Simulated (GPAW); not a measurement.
A self-consistent single point of Au (Fm-3m, 1 atom in the cell) with GPAW.

Computed with PBEsol, GPAW PAW datasets PBEsol (made by gpaw-setup) (plane waves; GPAW).

The change in words: lattice scaled by 0.98; ecut: 550 eV → 275 eV. Reference geometry:
```
CELL_PARAMETERS angstrom
      0.00000     2.03388     2.03388
      2.03388     0.00000     2.03388
      2.03388     2.03388     0.00000
ATOMIC_POSITIONS crystal
  Au 0.00000 0.00000 0.00000
```

Reference input (self-consistent single point, DFT PBEsol, plane waves, GPAW PAW datasets PBEsol (made by gpaw-setup)): mode = pw; ecut = 550 eV; xc = PBEsol; kpts = 7 7 7; mesh shift (steps) = 0 0 0; occupations.name = fermi-dirac; occupations.width = 0.1 eV; nbands = -5; symmetry.symmorphic = false; symmetry.tolerance = 0.0005; maxiter = 150. This run's input differs from it in these lines:

```diff
@@ -5,5 +5,5 @@
 atoms = Atoms(['Au'],
-              cell=[[0.000000, 2.033880, 2.033880],
-                    [2.033880, 0.000000, 2.033880],
-                    [2.033880, 2.033880, 0.000000]],
+              cell=[[0.000000, 1.993202, 1.993202],
+                    [1.993202, 0.000000, 1.993202],
+                    [1.993202, 1.993202, 0.000000]],
               scaled_positions=[[0.000000, 0.000000, 0.000000]],
@@ -11,3 +11,3 @@
 
-calc = GPAW(mode=PW(550),
+calc = GPAW(mode=PW(275),
             xc='PBEsol',
```

Output (repeated stretches shortened):

```
     iter     time        total  log10-change:
                         energy   eigst   dens
iter:   1 --:--:--    -3.989769
iter:   2 --:--:--    -3.933909   -2.04  -1.30
iter:   3 --:--:--    -3.716668   -1.80  -1.32
iter:   4 --:--:--    -3.678128   -3.07  -1.86
iter:   5 --:--:--    -3.672693   -3.08  -2.07
iter:   6 --:--:--    -3.671568   -4.37  -2.53
iter:   7 --:--:--    -3.671560c  -5.00  -3.02
iter:   8 --:--:--    -3.671540c  -5.50  -3.00
iter:   9 --:--:--    -3.671533c  -6.69  -3.95
iter:  10 --:--:--    -3.671533c  -8.17c -4.23c
Converged after 10 iterations.

Dipole moment: (0.000000, 0.000000, -0.000000) |e|*Ang

Energy contributions relative to reference atoms: (reference = -516455.655722)

Kinetic:         -1.977415
Potential:       +1.394428
External:        +0.000000
XC:              -3.482016
Entropy (-ST):   -0.006060
Local:           +0.396500
SIC:             +0.000000
--------------------------
Free energy:     -3.674562
Extrapolated:    -3.671533

Showing only first 2 kpts
 Kpt  Band  Eigenvalues  Occupancy
  0     3      6.00182    2.00000
  0     4      7.73394    2.00000
  0     5      7.73394    2.00000
  0     6     26.96371    0.00000

  1     3      6.48303    2.00000
  1     4      7.20012    2.00000
  1     5      7.96805    2.00000
  1     6     28.06177    0.00000

Fermi level: 10.57384

No gap
No difference between direct/indirect transitions
Energy (eV): -3.671533

Forces in eV/Ang:
  0 Au    0.00000   -0.00000    0.00000

Stress tensor:
    -0.081193     0.000000     0.000000
     0.000000    -0.081193    -0.000000
     0.000000    -0.000000    -0.081193
Stress (GPa, Voigt): [-13.0085 -13.0085 -13.0085  -0.       0.       0.    ]
```

The run converged in 10 iterations. GPAW prints stress with tension positive. Against the reference run the free energy rises by 207 meV/atom and the pressure goes from 4.68 to 13.01 GPa. Both differences mix the compression with the effect of the lower cutoff. At 275 eV the stress is not converged with the plane-wave basis (Pulay stress), so 13.01 GPa is not a reliable pressure for the compressed cell.

The starting cell has typed, rounded lattice constants, without a prior relaxation at this level. Its lattice was rescaled by up to half a per cent. For this run, on top of that: lattice scaled by 0.98.
